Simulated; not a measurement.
Starting structure for the (10-12) surface of hcp Lu in its 1x1 cell, outermost plane spacing 1.35 Å in the ideal cut (one of several cuts of this face).

```
CELL_PARAMETERS angstrom
      3.50679     0.00000     0.00000
      0.00000     8.16979     0.00000
      0.00000     0.00000    28.00000
ATOMIC_POSITIONS crystal
  Lu 0.50000 0.42757 0.29448
  Lu 0.00000 0.74332 0.34284
  Lu 0.00000 0.15120 0.36701
  Lu 0.50000 0.46696 0.41537
  Lu 0.50000 0.87483 0.43955
  Lu 0.00000 0.19059 0.48791
  Lu 0.00000 0.59846 0.51209
  Lu 0.50000 0.91422 0.56045
  Lu 0.50000 0.32210 0.58463
  Lu 0.00000 0.63785 0.63299
  Lu 0.00000 0.04573 0.65716
  Lu 0.50000 0.36148 0.70552
```

The numbers are results of PBE (plane waves to 420 eV, PAW), not measurements.

Slab: 12 atoms, 11.5 Å thick at the start; k 11x5x1, smearing 0.1 eV, dipole-corrected; all atoms relaxed; held to the start's symmetry, so lower structures may exist; no spin, no spin-orbit, no U.

Task: Which atoms move most when this structure relaxes, how far, and what energy is gained?

Result: the energy falls by 0.12 eV. Moves over a fifth of the largest (Å, atoms counted from 1):

| atom | Δx | Δy | Δz |
|---|---|---|---|
| Lu1 | 0.00 | -0.11 | 0.16 |
| Lu12 | 0.00 | 0.11 | -0.16 |
| Lu2 | 0.00 | -0.10 | 0.04 |
| Lu11 | 0.00 | 0.10 | -0.04 |
| Lu3 | 0.00 | 0.00 | 0.04 |
| Lu10 | 0.00 | 0.00 | -0.04 |

Path of the relaxation:

| step | E − E_final (eV) | largest force component (eV/Å) |
|---|---|---|
| 1 | 0.115 | 0.410 |
| 2 | 0.004 | 0.078 |
| 3 | 0.000 | 0.015 |
